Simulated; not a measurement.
# Formation energy of V_Y in Y (hcp, P6₃/mmc): levels of theory

This concerns the formation energy of V_Y in Y (hcp, P6₃/mmc). Reaction: 35 Y (hcp) → cell A.

A: a supercell of 36 sites of Y (hcp, P6₃/mmc) with one empty Y site amid 12 Y; spin state with PBE: run without spin.

Setting: static, neutral cells (PAW) whose structures rest at the PBE level. The program runs with its PAW set soft_1. Other levels take these structures. The lattices are those relaxed with PBE, so at other levels the solids can be strained, which adds to the spread. Larger cells are relaxed from a start prepared with the learned potential CHGNet, on a coarser mesh till forces fall under 0.03 eV/Å, which some starts already meet. A dispersion term (D3(BJ), or D4 for r2SCAN) was computed beside these levels and is taken off wherever the name lacks it. Space groups of crystals are read within 0.01 Å. Mesh and cell size may move defect energies by 0.1 eV or more. Cell A has symmetry P-6m2 within 0.02 Å and got no random move, so less symmetric positions, which may lie lower, weren't tried.

| Level | value (eV) |
|---|---|
| PBE | 1.89 |
| PBE+D3(BJ) | 2.22 |
| LDA | 2.17 |
| PBEsol | 2.08 |
| RPBE | (withheld) |
| r2SCAN+D4 | (withheld) |

**Question.** Some entries are withheld; supply them.

**Answer.** 
- RPBE, value (eV): 1.76
- r2SCAN+D4, value (eV): 2.11

The levels shown span 0.46 eV, from RPBE (1.76) to PBE+D3(BJ) (2.22).

Rough cost of one single point on Y (hcp), against PBEsol's on the same shared machine and with each level's own mesh and cutoff: r2SCAN about 2 times.
